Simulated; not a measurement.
Several settings converged on AlB2 (P6/mmm, 3 atoms in the cell)

```
AlB2
1.0
    1.50049    -2.59892     0.00000
    1.50049     2.59892     0.00000
    0.00000     0.00000     3.25022
Al B
1 2
Cartesian
  0.00000   0.00000   0.00000
  1.50049   0.86631   1.62511
  1.50049  -0.86631   1.62511
```

Base method: PBEsol, default PAW files made with PBE (plane waves).

Base settings: basis.ecutwfc = 30.9 Ry; kpoints.mp_grid.grid = 13 13 10; hamiltonian.xc = pbesol; hamiltonian.pseudopotentials = {kind: paw} (the program's default PAW files); scf.occupations.method = gaussian; scf.occupations.width = 0.0073 Ry.

The count of work is k-points × plane waves × bands × iterations; it is no time. Core times come from one kind of shared machine, to one figure; runs under 30 s give none.

**Zone-centre phonons against the cutoff**

In this ladder: phonons.method = dfpt.

The mesh stays at the base's, so the ladder's end is converged at best in this setting alone.

Frequencies are those of the unrelaxed cell, without the LO-TO term of polar crystals.

Only quantities that move along the ladder and can be compared are tabulated.

| basis.ecutwfc | highest zone-centre frequency (cm⁻¹) | lowest optical frequency (cm⁻¹) |
|---|---|---|
| 15.4 Ry | 1012.9 | 287.2 |
| 18.4 Ry | 973.8 | 276.6 |
| 21.7 Ry | 940.7 | 305.7 |
| 26.1 Ry | 937.2 | 305.3 |
| 37.1 Ry | 940.1 | 301.7 |
| 46.3 Ry | 940.0 | 301.7 |

Coarsest basis.ecutwfc that holds the highest zone-centre frequency within 1 cm⁻¹ of the last step, with all finer ones: 37.1 Ry; the step before is off by 2.9 cm⁻¹.

Coarsest basis.ecutwfc that holds the lowest optical frequency within 10 cm⁻¹ of the last step, with all finer ones: 21.7 Ry; the step before is off by 25 cm⁻¹.

**The q mesh of the phonons**

In this ladder: kpoints.mp_grid.grid = 12 12 12; phonons.method = dfpt.

Only quantities that move along the ladder and can be compared are tabulated.

Thermal sums run over frequencies interpolated from this q mesh.

```tsv
phonons.qmesh	zero-point energy (meV/atom)	vibrational free energy at 300 K (meV/atom)	core time / last (rough)
1 1 1	86.78	70.05	–
2 2 2	92.74	78.00	0.2
3 3 3	92.94	78.48	0.6
4 4 4	93.31	79.07	1
```

State of the zero-point energy at the end of the ladder: still drifting one way, by 0.57 meV/atom over the last two steps, so the last step is no safe reference.

State of the vibrational free energy at 300 K at the end of the ladder: still drifting one way, by 1.1 meV/atom over the last two steps, so the last step is no safe reference.

**The size of a vacancy's supercell**

On AlB2 (P6/mmm, 3 atoms in the cell), and larger cells.

Steps: 1 x 1 x 1 supercell, one B atom taken out, nothing relaxed; 2 x 1 x 1 supercell, one B atom taken out, nothing relaxed; and so on, with the mesh thinned in proportion.

Only quantities that move along the ladder and can be compared are tabulated.

```tsv
atoms	energy of the cell with the vacancy less the whole one (holds the removed atom on the program's zero: only its change counts) (eV)	count of work / last	core time / last (rough)
3	154.541	0.014	–
6	154.779	0.10	–
12	154.833	0.070	–
24	154.851	0.14	–
36	154.958	0.71	0.7
54	154.988	0.44	0.5
81	155.029	1.0	1
```

State of the energy of the cell with the vacancy less the whole one (holds the removed atom on the program's zero: only its change counts) at the end of the ladder: still drifting one way, by 0.071 eV over the last two steps, so the last step is no safe reference.

On the base run: the starting cell has typed, rounded lattice constants, without a prior relaxation at this level. Its lattice was rescaled by up to half a per cent.

Keys are those of the program.
